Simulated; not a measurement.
**Energy of WGe (space group No. 62) less that of WGe (space group No. 198), by level of theory**

Both crystals are hypothetical: WGe set in the FeB structure type (No. 62) and the FeSi structure type (No. 198), then relaxed. No measured value is used here.

```csv
level (code),value (meV/atom)
PBE,233
PBEsol,234
PBE-D3(BJ),235
```

Density-functional levels without +SOC have no spin–orbit coupling. Each level is taken at its own relaxed cell. The program's density-functional and Hartree–Fock values are scalar-relativistic unless marked +SOC, with PAW data made under PBE.

The program is a quantum-chemistry and plane-wave code.
